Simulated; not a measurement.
Base system: ZnSe in the zinc blende structure (space group F-43m, No. 216; a = 5.733 Å). Axes: x, y, z lie along the cube axes.

Level of theory: PBE (plane waves to 420 eV, PAW, no SOC), earlier PAW set.

Before the change:

| Item | Result |
|---|---|
| Band gap | 1.15 eV |
| Shortest interatomic distance | 2.482 Å |

Perturbation: a free-standing slab of 3 layers (6 atoms, 2 a layer) is cut normal to [110], with 15 Å of vacuum and the in-plane cell held at bulk.

Q: Estimate the effect on the excess energy per area of both faces.

A: The excess energy per area of both faces (slab less bulk energy over the cell's area: twice a surface energy) comes out as 0.68 J/m².

Q: Estimate the effect on the change of the spacing d12 from its bulk value of 2.027 Å.

A: The change of the spacing d12 from its bulk value of 2.027 Å comes out as -6.9 %.

Q: Predict the new gap character.

A: The gap character is direct at Γ.

Q: Estimate the effect on the band gap.

A: The band gap increases by 0.76 eV (1.15 eV → 1.91 eV).

Q: Predict the new shortest interatomic distance.

A: The shortest interatomic distance falls by 0.0706 Å (2.482 Å → 2.412 Å).

The excess energy carries the mismatch between the slab's and the bulk's meshes. No phonon test of stability was made. k-point labels follow each cell's own Brillouin zone.

The program is an electronic-structure code.
